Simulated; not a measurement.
The structure below was relaxed with Kohn–Sham DFT with the PBE-D3(BJ) functional, run with PAW and 420 eV plane waves, scalar-relativistic without spin-orbit coupling, at pressure −1 GPa.

Space group Fm-3m (No. 225); a = b = c = 6.0622 Å, α = β = γ = 90.00°

| atom | site | symmetry | x | y | z |
|---|---|---|---|---|---|
| Cd | 4b | m-3m | 0.5000 | 0.5000 | 0.5000 |
| Te | 4a | m-3m | 0.0000 | 0.0000 | 0.0000 |

### Question
Write out a cell with all atoms.

### Answer
```xyz
8
Lattice="6.0622 0.0000 0.0000 0.0000 6.0622 0.0000 0.0000 0.0000 6.0622" Properties=species:S:1:pos:R:3 pbc="T T T"
Cd     3.0311     0.0000     0.0000
Te     0.0000     0.0000     0.0000
Cd     3.0311     3.0311     3.0311
Te     0.0000     3.0311     3.0311
Cd     0.0000     0.0000     3.0311
Te     3.0311     0.0000     3.0311
Cd     0.0000     3.0311     0.0000
Te     3.0311     3.0311     0.0000
```
This is the conventional cell.

Load acts through the strain it causes; cell and atoms are relaxed under it. Whether these cells are dynamically stable was not tested. The final runs are not spin-polarised. The cell was made from CdTe in the rock salt structure (space group Fm-3m, No. 225; a model cell) by this change: pressure −1 GPa. This is not the structure that CdTe has at room temperature and ambient pressure.
